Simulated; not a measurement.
Base system: GaSb in the zinc blende structure (space group F-43m, No. 216).

```xyz
2
Lattice="0.0000 3.1068 3.1068 3.1068 0.0000 3.1068 3.1068 3.1068 0.0000" Properties=species:S:1:pos:R:3 pbc="T T T"
Sb     4.6601     4.6601     4.6601
Ga     0.0000     0.0000     0.0000
```

The other end (x = 1) is ZnSb in the zinc blende structure (space group F-43m, No. 216; a hypothetical phase, not in the database extracts checked): 28.65 Å³/atom, gap zero; this end may not be an ambient phase.

All numbers come from PBE/PAW, without spin-orbit coupling.

Now apply this change: a fraction x = 0.25 of the Ga sites is given to Zn, ordered in a cell of 8 atoms (starting symmetry P-4m2) and fully relaxed.

Starting cell:

```
CELL_PARAMETERS angstrom
      0.00000    -3.09515    -3.09515
      0.00000    -3.09515     3.09515
    -12.38061     0.00000     0.00000
ATOMIC_POSITIONS crystal
  Sb 0.50000 0.00000 0.62500
  Sb 0.00000 0.50000 0.37500
  Sb 0.50000 0.00000 0.12500
  Sb 0.00000 0.50000 0.87500
  Ga 0.00000 0.00000 0.00000
  Ga 0.50000 0.50000 0.75000
  Ga 0.00000 0.00000 0.50000
  Zn 0.50000 0.50000 0.25000
```

What happens to the deviation of the volume from the linear, mixing energy and mean first-shell distances?

The deviation of the volume from the linear (Vegard-type) interpolation amounts to 0.0 %; the mixing energy comes out as -0.01 eV/atom (to 0.01 eV only: unlike meshes or grids) (against an end that may be hypothetical); the mean first-shell distances comes out as Ga–Sb 2.682 Å (end compound 2.691 Å), Zn–Sb 2.676 Å (end compound 2.650 Å).

These are small ordered cells, not random alloys; other orderings at the same x differ. Spin-orbit coupling, missing from the scalar runs, can matter with Sb. Whether these cells are dynamically stable was not tested. The final runs are not spin-polarised. An odd electron count without spin: ZnGa3Sb4 and ZnSb. A zero or small gap of GaSb can be the functional's error rather than a property of the material.
